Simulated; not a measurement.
The reference is Ta2N in the anti-CdI2 type structure (space group P-3m1, No. 164; a = 3.0506 Å, c = 4.7988 Å).

All numbers come from Kohn–Sham DFT with the PBEsol-D3(BJ) functional, run with PAW and 420 eV plane waves, no spin-orbit coupling.

One change was made to it. Results:

```csv
quantity,base,after
volume per atom,12.89 Å³,11.77 Å³
c/a ratio,1.573,1.890
```

Name the change that was made.
A) N → Bi
B) Ta → W
C) N → As

B, Ta → W. For comparison, the volume per atom in the other runs: N → Bi gives 20.36 Å³; N → As gives 17.27 Å³.

Whether these cells are dynamically stable was not tested. As relaxed here, W2N, Ta2Bi and Ta2As are hypothetical phases, not in the database extracts checked. The final runs are not spin-polarised. An odd electron count without spin: W2N, Ta2N, Ta2Bi and Ta2As. W2N and Ta2Bi changed shape or symmetry markedly on relaxing and may have left the parent's structure type.
